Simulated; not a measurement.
# A self-consistent single point of ZnTe (F-43m, 2 atoms in the cell) with the unnamed code

Method: PBE, PAW files (plane waves; the unnamed code).

The input file:

Unnamed-code input:
```yaml
crystal:
  lattice:
    - [0.000000, 2.979836, 2.979836]
    - [2.979836, 0.000000, 2.979836]
    - [2.979836, 2.979836, 0.000000]
  atoms:
    - { symbol: Zn, position: [0.500000, 0.500000, 0.500000] }
    - { symbol: Te, position: [0.250000, 0.250000, 0.250000] }
basis:
  ecutwfc: 420.0 eV
kpoints:
  mp_grid: { grid: [7, 7, 7] }
hamiltonian:
  xc: pbe
  pseudopotentials: { paw: { folder: ./paw }, kind: paw }
scf:
  occupations: { method: gaussian, width: 0.05 eV }
output:
  forces: true
  eigenvalues: true
  stress: true
```

Output, abridged:

```
Pseudopotentials: kind: paw
Pseudopotential: Zn, paw, valence charge 12
Pseudopotential: Te, paw, valence charge 16
Crystal: 2 atoms, lattice volume = 52.918 Å³
Basis set: ecut = 420 eV, 1037 PW (Γ), exchange–correlation on 60×60×60 points (8 copies of the dense FFT grid, shifted against one another)
Bands: 18, of which v1, the nominal top of the filled ones, is band 14 counted from 1 (13 counted from 0)
Symmetry: 24 space group operations
Space group: F-43m (ITA 216), of the structure as read, at distance tolerance 3.8e-5 Å
k-points: 20 of 343 (time reversal used)
Initial density: superposition of atomic densities (chi_scale 0.1, normalization cell, long waves kept (reshape's long-wave potential 0.00 eV rms))
Initial wavefunctions: pseudopotential atomic-orbital guess
Eigensolver: davidson
Functional: x = pbe(κ = 0.804, μ = 0.2195149727645171), c = pbe(β = 0.06672455060314922)
SCF iter   1: F=—  HF=-10299.928444 eV  |F-HF|=—  |Δ(HF+E_count)|=         —  Δρ=2.73e-2  dr2=2.23e-1  ethr=3.10e-3  ⟨swp⟩=7.1  Hψ=2162  notcnv=0
all-band conjugate gradients solve this SCF's bands
preconditioner: auto → none
SCF iter   2: F=—  HF=-10299.917207 eV  |F-HF|=—  |Δ(HF+E_count)|=   1.12e-2  Δρ=1.12e-2  dr2=4.77e-2  ethr=7.97e-4  ⟨swp⟩=2.6  Hψ=769  notcnv=0
SCF iter   3: F=—  HF=-10299.919793 eV  |F-HF|=—  |Δ(HF+E_count)|=   2.59e-3  Δρ=8.78e-3  dr2=1.92e-2  ethr=1.70e-4  ⟨swp⟩=2.0  Hψ=601  notcnv=0
SCF iter   4: F=—  HF=-10299.916487 eV  |F-HF|=—  |Δ(HF+E_count)|=   3.31e-3  Δρ=1.06e-3  dr2=2.88e-4  ethr=6.87e-5  ⟨swp⟩=2.0  Hψ=760  notcnv=0
SCF iter   5: F=—  HF=-10299.916536 eV  |F-HF|=—  |Δ(HF+E_count)|=   4.88e-5  Δρ=2.27e-4  dr2=1.39e-5  ethr=1.03e-6  ⟨swp⟩=2.0  Hψ=519  notcnv=0
SCF iter   6: F=—  HF=-10299.916540 eV  |F-HF|=—  |Δ(HF+E_count)|=   4.09e-6  Δρ=3.29e-5  dr2=3.26e-7  ethr=4.96e-8  ⟨swp⟩=2.5  Hψ=585  notcnv=0
SCF iter   7: F=-10299.916540 eV  HF=-10299.916540 eV  |F-HF|=1.04e-8  |Δ(HF+E_count)|=   7.18e-8  Δρ=6.27e-6  dr2=1.36e-8  ethr=3.57e-10  ⟨swp⟩=7.0  Hψ=1838  notcnv=0
SCF 1 converged in 7 iterations: F = -10299.916540 eV  dr2 = 1.36e-8
SCF converged after 7 iterations
Free energy (F): -10299.916540 eV
Harris-Foulkes:  -10299.916540 eV  (|F-HF|=1.04e-8)
Internal energy: -10299.916540 eV  (E = F + TS)
E sigma→0 (E₀):  -10299.916540 eV
Fermi energy:    8.774069 eV
--- Per-component energies (eV) ---
  E_band       = -249.571337
  E_kinetic    = 321.571522
  E_local      = -3812.178800  (includes V_loc(G=0)·N_el)
  E_nonlocal   = 886.674693
  E_hartree    = 1663.988382
  E_xc         = -200.894182
  E_vxc        = -153.072989  (∫ρ·V_xc dr)
  E_paw        = -6571.483325  (= ΣΔE_a)
  E_vpaw       = -820.539986  (= ΣTr[D̂ρ^β])
  E_aug_tail   = -0.000132  (compensation charges beyond the density's cutoff)
  E_ewald      = -2587.594698
  E_smearing   = -0.000000  (= −TS)
  E_closure    = 0.000000  (closes the sum)
  Σ components = -10299.916540   (vs F -10299.916540, Δ=0.00e0)
--- Forces (eV/Å), atoms counted from 1 ---
  atom   1  Zn    -0.00000000     0.00000000    -0.00000000
  atom   2  Te     0.00000000    -0.00000000     0.00000000
  max |Σ_I F_I| component: 9.25e-17 eV/Å
--- Stress (GPa, compression-positive) ---
        6.061715       0.000000      -0.000000
       -0.000000       6.061715       0.000000
       -0.000000       0.000000       6.061715
  P = ⅓ Tr σ = 6.0617 GPa (60.617 kbar)
  The stress holds the Pulay correction. Without it, at fixed plane waves, as pw.x and ABINIT print it: P = 6.0034 GPa
--- Band table (eV; the first three rows and the last of 20) ---
  k-point 0: bands = ["-28.4097", "-28.4097", "-28.4097", "-28.3969", "-28.3969", "-4.2981", "0.7990", "0.7990", "0.7990", "1.0745", "1.0745", "7.9772", "7.9772", "7.9772", "9.5692", "12.3100", "12.3100", "12.3100"]
  k-point 1: bands = ["-28.4097", "-28.4094", "-28.4094", "-28.3968", "-28.3968", "-4.1419", "0.8106", "0.8138", "0.8138", "1.0727", "1.0727", "6.2936", "7.7344", "7.7344", "10.3516", "12.6651", "12.6651", "12.7339"]
  k-point 2: bands = ["-28.4096", "-28.4089", "-28.4089", "-28.3967", "-28.3967", "-3.7440", "0.8433", "0.8433", "0.8914", "1.0733", "1.0733", "4.1772", "7.2938", "7.2938", "10.1450", "13.0608", "13.0608", "14.6533"]
  k-point 19: bands = ["-28.4097", "-28.4085", "-28.4072", "-28.3970", "-28.3961", "-2.9572", "0.8874", "0.9393", "1.0374", "1.0643", "1.3897", "2.7700", "4.5961", "5.5388", "11.6810", "13.2707", "14.2439", "14.7774"]
```

The run converged in 7 iterations.

The starting cell comes from a database of computed structures (which also holds hypothetical and non-ambient phases and stackings), without a prior relaxation at this level. Its lattice was rescaled by a random factor within 2.5 % of one. Spin-orbit coupling is off. With a pressure of about 6 GPa the cell is away from its equilibrium volume at this level. The unnamed code's pressure includes its estimate of the finite-basis (Pulay) stress.
